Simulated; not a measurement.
Step 2 of the relaxation of C on the O site in alpha quartz, charge +1: positions (Å) and forces (eV/Å). These are PBE, PAW (plane waves to 420 eV) values and carry that method's errors. 2×2×2 Γ-centred k-points, spin-polarised from a moment of 1 μB. The relaxation began from the geometry relaxed at the charge before, with small random moves.

```
72
Lattice="10.0423 0.0000 0.0000 -5.0211 8.6968 0.0000 0.0000 0.0000 11.0190" Properties=species:S:1:pos:R:3:forces:R:3 pbc="T T T"
Si    -1.2463     1.8791     1.7009    0.4897   -1.5209   -0.2703
Si     2.3613     0.0515     3.6924    0.2775   -0.1283   -0.0966
Si     1.2980     2.2404    -0.0320    0.8678    0.7604    0.0696
C     -1.0724     3.1769     2.9570   -0.2317   -0.0380    0.1457
O      0.2086     1.6352     1.0246   -0.2398    0.1732    0.2726
O      1.4203     1.1875     4.3574   -0.5228    0.7605    0.3507
O      0.8569     3.7272     4.9171   -0.9453    0.7794   -0.8685
O      3.3293     0.7000     2.5578    0.0177    0.0457   -0.0681
O      2.7046     2.5702     0.7488   -0.6078   -0.1150   -0.2647
Si    -1.1897     2.0470     7.3482   -0.3973    0.0950   -0.2611
Si     2.4521    -0.0039     9.1580    0.0176    0.0735   -0.0432
Si     1.3212     2.3247     5.5548    0.7293   -1.7095    0.0804
O     -1.1039     3.1990     8.4916    0.0125    0.0305    0.0595
O      0.2667     1.7880     6.6690   -0.1222    0.1574   -0.0382
O      1.5272     1.1574     9.8237   -0.0271   -0.3244   -0.2379
O      0.7882     3.6485    10.3360   -0.1075   -0.2448    0.1443
O      3.4264     0.6623     8.0353   -0.0150    0.0034    0.0332
O      2.7870     2.5081     6.2139   -0.1685    0.1956   -0.0806
Si    -3.6942     6.4590     1.8419   -0.6200   -0.1645    0.5313
Si    -0.0698     4.4517     3.7667    1.7029    0.9153    0.4086
Si    -1.1879     6.6097    -0.0008   -0.1527    0.1417    0.0962
O     -3.5866     7.6110     2.9911   -0.0882   -0.0439    0.0106
O     -2.2554     6.1945     1.1751    0.7568   -0.2145   -0.4791
O     -0.9835     5.6204     4.3613   -0.2900    0.0351    0.1849
O     -1.7385     8.1120     4.8768    0.1934   -0.3809    0.1201
O      0.9456     5.0290     2.6040   -0.8605   -0.8535    0.4534
O      0.2685     6.8339     0.6882   -0.0652   -0.1611    0.1434
Si    -3.7220     6.4349     7.3534   -0.1608    0.0535    0.0614
Si    -0.1579     4.3250     9.1913    0.1552   -0.0092   -0.1523
Si    -1.2128     6.7275     5.5576   -0.1658    0.4048   -0.1242
O     -3.5588     7.6083     8.4699   -0.0059   -0.0644   -0.0402
O     -2.3033     6.1613     6.6126    0.1055   -0.1326   -0.0612
O     -1.1091     5.4378     9.8925   -0.1137    0.0093    0.1137
O     -1.6537     7.9964    10.3088    0.0217   -0.0596    0.0938
O      0.7739     5.0074     8.0385   -0.0430   -0.0394   -0.0327
O      0.2024     6.9834     6.3052   -0.0564   -0.0394   -0.1952
Si     3.8056     2.0749     1.8333    0.0197    0.0384    0.2988
Si     7.3967    -0.0474     3.6846   -0.8678    0.1031   -0.6364
Si     6.2722     2.2261    -0.0635   -0.7625   -0.0275   -0.1116
O      3.9875     3.2429     2.9583   -0.0440   -0.1387   -0.1025
O      5.2179     1.7681     1.0860    0.2229    0.0553   -0.1282
O      6.4768     1.1380     4.3190    0.3648    0.0163    0.0749
O      5.9186     3.6611     4.7675   -0.3093    0.5037   -0.2383
O      8.3472     0.4939     2.4286   -0.0633    0.4654    0.5744
O      7.7446     2.3974     0.6253   -0.1952    0.5437   -0.3141
Si     3.8701     2.0649     7.3410    0.0061   -0.0566    0.0681
Si     7.4072    -0.0229     9.1728    0.1269   -0.1849    0.0600
Si     6.3559     2.2922     5.4919    0.1397   -0.4897   -0.5336
O      3.9557     3.2452     8.4572    0.0715    0.0378    0.0950
O      5.3080     1.8216     6.6192   -0.2945   -0.0982    0.2963
O      6.3839     1.0704     9.8181    0.1734    0.0935    0.1401
O      5.8317     3.6420    10.3025    0.2875   -0.1918    0.2448
O      8.3327     0.6638     8.0252    0.0357    0.0643   -0.0725
O      7.8035     2.5388     6.1704    0.8110   -0.1205    0.4526
Si     1.3330     6.4098     1.8433    0.1757    0.7152   -0.3097
Si     4.9343     4.3582     3.6592   -0.4078   -0.2637    0.6098
Si     3.8446     6.6581     0.0083   -0.0298   -0.3961   -0.1932
O      1.3567     7.5703     2.9948    0.2657    0.0507    0.0056
O      2.7817     6.1958     1.1543    0.0700    0.0029    0.0527
O      3.9643     5.4506     4.3850    0.0913   -0.1137   -0.0396
O      3.3025     7.9790     4.8034    0.3328   -0.1072    0.3518
O      5.8629     5.0572     2.5538    0.6154    0.7092   -0.7592
O      5.2917     6.9218     0.6958    0.0544    0.0048    0.0646
Si     1.2878     6.3957     7.3638    0.1812   -0.1330    0.1586
Si     4.8976     4.3586     9.1842   -0.2921    0.1634   -0.1916
Si     3.7989     6.6009     5.5214    0.1987   -0.0885   -0.0259
O      1.4795     7.4970     8.5370   -0.0368    0.0498   -0.0072
O      2.7012     6.1039     6.6096   -0.2154    0.0013    0.0624
O      3.9501     5.4721     9.9026    0.0347    0.1037    0.1146
O      3.3586     8.0398    10.3250   -0.1363    0.2783   -0.0849
O      5.8485     5.0559     8.0656    0.0672   -0.0275    0.0139
O      5.2139     6.9045     6.2564   -0.0315    0.0464   -0.0502
```

The cell's energy here lies 0.40 eV above the relaxed end, reached after 11 steps.
